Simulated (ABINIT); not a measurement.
**Worked example: self-consistent single point of BP (F-43m, 2 atoms in the cell) in ABINIT**

Level of theory: PBE, norm-conserving pseudopotentials (PseudoDojo nc-sr-05 PBE standard) (plane waves; ABINIT).

Input as run:

```
# BP, PseudoDojo nc-sr-05 PBE standard
pp_dirpath "./"
pseudos "B.upf, P.upf"
acell 3*1.0
rprim
         0.0000000000    4.3111266944    4.3111266944
         4.3111266944    0.0000000000    4.3111266944
         4.3111266944    4.3111266944    0.0000000000
natom 2
ntypat 2
znucl 5 15
typat 1 2
xred
         0.0000000000    0.0000000000    0.0000000000
         0.2500000000    0.2500000000    0.2500000000
ecut 1034 eV
ixc 11
occopt 3
tsmear 0.05 eV
nband 9
kptopt 1
ngkpt 9 9 9
nshiftk 1
shiftk 0 0 0
nstep 100
tolvrs 1.0e-12
prtwf 0
prtden 0
enunit 1
```

Output, abridged:

```
 Symmetries : space group F-4 3 m (#216); Bravais cF (face-center cubic)

 -outvars: echo values of preprocessed input variables --------
            acell      1.0000000000E+00  1.0000000000E+00  1.0000000000E+00 Bohr
             ecut      3.79988025E+01 Hartree
           enunit           1
              ixc          11
         kptrlatt        9    0    0      0    9    0      0    0    9
          kptrlen      5.48716846E+01
            natom           2
            nband           9
            ngfft          36      36      36
             nkpt          35
            nstep         100
             nsym          24
           ntypat           2
           occopt           3
            rprim      0.0000000000E+00  4.3111266944E+00  4.3111266944E+00
                       4.3111266944E+00  0.0000000000E+00  4.3111266944E+00
                       4.3111266944E+00  4.3111266944E+00  0.0000000000E+00
          spgroup         216
           tolvrs      1.00000000E-12
           tsmear      1.83746627E-03 Hartree
            typat      1  2
             xred      0.0000000000E+00  0.0000000000E+00  0.0000000000E+00
                       2.5000000000E-01  2.5000000000E-01  2.5000000000E-01
            znucl        5.00000   15.00000

== DATASET  1 ==================================================================

 Exchange-correlation functional for the present dataset will be:
  GGA: Perdew-Burke-Ernzerhof functional - ixc=11
 Citation for XC functional:
  J.P.Perdew, K.Burke, M.Ernzerhof, PRL 77, 3865 (1996)

 Real(R)+Recip(G) space primitive vectors, cartesian coordinates (Bohr,Bohr^-1):
 R(1)=  0.0000000  4.3111267  4.3111267  G(1)= -0.1159790  0.1159790  0.1159790
 R(2)=  4.3111267  0.0000000  4.3111267  G(2)=  0.1159790 -0.1159790  0.1159790
 R(3)=  4.3111267  4.3111267  0.0000000  G(3)=  0.1159790  0.1159790 -0.1159790
 Unit cell volume ucvol=  1.6025159E+02 bohr^3
 Angles (23,13,12)=  6.00000000E+01  6.00000000E+01  6.00000000E+01 degrees

 getcut: wavevector=  0.0000  0.0000  0.0000  ngfft=  36  36  36
         ecut(hartree)=     37.999   => boxcut(ratio)=   2.12788

12 -101130 1 -1 1534                          pspcod,pspxc,lmax,lloc,mmax
     nproj     2     2     0

12 -101130 2 -1 1298                          pspcod,pspxc,lmax,lloc,mmax
     nproj     2     2     2

   9.15804099E+01                                ecore*ucvol(ha*bohr**3)

_setup2: Arith. and geom. avg. npw (full set) are    1792.888    1792.866

--- !BeginCycle
solver: {iscf: 7, nstep: 100, nline: 4, wfoptalg: 0, }
tolerances: {tolvrs: 1.00E-12, }
...

     iter   Etot(hartree)      deltaE(h)  residm     vres2
 ETOT  1  -9.8689571524087    -9.869E+00 4.527E-02 1.230E+02
 ETOT  2  -9.8924625425819    -2.351E-02 4.206E-03 2.474E+01
 ETOT  3  -9.8967711903620    -4.309E-03 1.553E-03 1.690E-01
 ETOT  4  -9.8967931045144    -2.191E-05 2.417E-03 3.205E-03
 ETOT  5  -9.8967932802424    -1.757E-07 6.012E-04 6.505E-05
 ETOT  6  -9.8967932831233    -2.881E-09 6.801E-04 6.625E-07
 ETOT  7  -9.8967932831543    -3.099E-11 1.625E-04 1.982E-08
 ETOT  8  -9.8967932831552    -8.669E-13 1.593E-04 4.041E-10
 ETOT  9  -9.8967932831554    -2.132E-13 3.830E-05 1.901E-12
 ETOT 10  -9.8967932831552     1.634E-13 3.593E-05 8.033E-15

 At SCF step   10       vres2   =  8.03E-15 < tolvrs=  1.00E-12 =>converged.

 Cartesian components of stress tensor (hartree/bohr^3)
  sigma(1 1)=  5.48161420E-05  sigma(3 2)=  0.00000000E+00
  sigma(2 2)=  5.48161420E-05  sigma(3 1)=  0.00000000E+00
  sigma(3 3)=  5.48161420E-05  sigma(2 1)=  0.00000000E+00

 ----iterations are completed or convergence reached----

 reduced coordinates (array xred) for    2 atoms
       0.000000000000      0.000000000000      0.000000000000
       0.250000000000      0.250000000000      0.250000000000
 cartesian forces (eV/Angstrom) at end:
    1      0.00000000000000     0.00000000000000    -0.00000000000000
    2     -0.00000000000000    -0.00000000000000     0.00000000000000
 frms,max,avg= 1.0810508E-28 1.6936811E-28   0.000E+00  0.000E+00  0.000E+00 e/A
 length scales=  1.000000000000  1.000000000000  1.000000000000 bohr
              =  0.529177208590  0.529177208590  0.529177208590 angstroms
 Fermi (or HOMO) energy (eV) =   7.70412   Average Vxc (eV)= -10.80334
 Eigenvalues (   eV  ) for nkpt=  35  k points:
 kpt#   1, nband=  9, wtk=  0.00137, kpt=  0.0000  0.0000  0.0000 (reduced coord)
  -8.23741    7.07665    7.07665    7.07665   10.45988   10.45988   10.45988   14.18907
  18.49126
 prteigrs : prtvol=0 or 1, do not print more k-points.

--- !EnergyTerms
comment             : Components of total free energy in Hartree
kinetic             :  4.61201980353486E+00
hartree             :  6.38192834413917E-01
xc                  : -3.31163101958825E+00
Ewald energy        : -1.04348237929571E+01
psp_core            :  5.71478938612310E-01
local_psp           : -3.00274298949089E+00
non_local_psp       :  1.03071294384637E+00
internal            : -9.89679328162879E+00
'-kT*entropy'       : -1.52642230684705E-09
total_energy        : -9.89679328315522E+00
total_energy_eV     : -2.69305441011006E+02
band_energy         :  1.90629245552850E-01
...

-Cartesian components of stress tensor (GPa)         [Pressure= -1.6127E+00 GPa]
- sigma(1 1)=  1.61274631E+00  sigma(3 2)=  0.00000000E+00
- sigma(2 2)=  1.61274631E+00  sigma(3 1)=  0.00000000E+00
- sigma(3 3)=  1.61274631E+00  sigma(2 1)=  0.00000000E+00

 Calculation completed.
```

The run converged in 10 iterations.

The starting cell has typed, rounded lattice constants, without a prior relaxation at this level. Its lattice was rescaled by up to half a per cent.
